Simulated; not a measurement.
**AlSb: response to strain**

The reference is AlSb in the zinc blende structure (space group F-43m, No. 216; a = 6.177 Å). Axes: x, y, z lie along the cube axes.

Strains are applied to the cell and any free atomic positions relax; under biaxial strain the out-of-plane vector relaxes too.

Method: r2SCAN, PAW, cutoff 500 eV, no SOC.

Notes on the quantities. energy relative to the base: free energy F.

```json
[
 {"change": "base", "band gap": "1.51 eV", "shortest interatomic distance": "2.675 Å", "smallest direct gap": "2.03 eV", "energy relative to the base": "0 meV/atom", "gap character": "–"},
 {"change": "biaxial strain +1.14 %, plane normal [001], relaxed out of plane", "band gap": "1.34 eV", "shortest interatomic distance": "2.686 Å", "smallest direct gap": "1.86 eV", "energy relative to the base": "+2.1 meV/atom", "gap character": "indirect, Γ → Γ–M (85 % along)"},
 {"change": "biaxial strain −2.92 %, plane normal [110], relaxed out of plane", "band gap": "0.93 eV", "shortest interatomic distance": "2.626 Å", "smallest direct gap": "2.04 eV", "energy relative to the base": "+19 meV/atom", "gap character": "indirect, Γ → X"},
 {"change": "biaxial strain −3.57 %, plane normal [111], relaxed out of plane", "band gap": "1.08 eV", "shortest interatomic distance": "2.619 Å", "smallest direct gap": "1.97 eV", "energy relative to the base": "+31 meV/atom", "gap character": "indirect, Γ → F"},
 {"change": "biaxial strain −3.06 %, plane normal [111], relaxed out of plane", "band gap": "1.16 eV", "shortest interatomic distance": "2.626 Å", "smallest direct gap": "2.03 eV", "energy relative to the base": "+23 meV/atom", "gap character": "indirect, Γ → F"},
 {"change": "isotropic strain −1.67 %", "band gap": "1.43 eV", "shortest interatomic distance": "2.630 Å", "smallest direct gap": "2.47 eV", "energy relative to the base": "+14 meV/atom", "gap character": "–"},
 {"change": "isotropic strain −1.22 %", "band gap": "1.45 eV", "shortest interatomic distance": "2.642 Å", "smallest direct gap": "2.35 eV", "energy relative to the base": "+7.2 meV/atom", "gap character": "–"},
 {"change": "uniaxial strain ε_xx = −2.93 %", "band gap": "1.23 eV", "shortest interatomic distance": "2.649 Å", "smallest direct gap": "2.18 eV", "energy relative to the base": "+6.9 meV/atom", "gap character": "indirect, Γ → Γ–M (85 % along)"},
 {"change": "uniaxial strain ε_yy = +1.82 %", "band gap": "1.45 eV", "shortest interatomic distance": "[?]", "smallest direct gap": "[?]", "energy relative to the base": "[?]", "gap character": "indirect, Γ → Γ–X (85 % along)"},
 {"change": "uniaxial strain ε_zz = −1.04 %", "band gap": "1.41 eV", "shortest interatomic distance": "2.666 Å", "smallest direct gap": "2.08 eV", "energy relative to the base": "+0.9 meV/atom", "gap character": "indirect, Γ → Γ–M (85 % along)"}
]
```

Question: Complete the table.

Answer: 
- uniaxial strain ε_yy = +1.82 %, shortest interatomic distance: 2.691 Å
- uniaxial strain ε_yy = +1.82 %, smallest direct gap: 1.85 eV
- uniaxial strain ε_yy = +1.82 %, energy relative to the base: +2.6 meV/atom

Spin-orbit coupling, missing from the scalar runs, can matter with Sb. Whether these cells are dynamically stable was not tested. k-point labels follow each cell's own Brillouin zone.
